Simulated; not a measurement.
Relaxed 32-atom cells of (Ga,In)P in the zinc blende type, of low symmetry and near-random order, with the end members in the same type and cell.

These are PBE (plane waves to 420 eV, PAW) values and carry that method's errors. Scalar-relativistic, without spin–orbit coupling; PBE gaps are too small against experiment.

```
cell        fraction of In  volume (Å³/atom)
----------  --------------  ----------------
GaP                      0             20.88
Ga5In3P8            0.3750             22.84
GaInP2              0.5000             23.53
Ga3In5P8            0.6250             24.23
Ga5In11P16          0.6875          withheld
GaIn3P4             0.7500             24.95
InP                      1             26.46
```

Task: Fit y = y0 + (y1 − y0) x − b x (1 − x), with y0 and y1 the end rows to the rows shown by least squares, with x the second column and y the third, and predict the withheld row.

Result: The fit gives b = 0.58, with a root-mean-square miss of 0.004 on the rows shown. At x = 0.6875 it predicts 24.59; the run gives 24.59, a miss of 0.00.
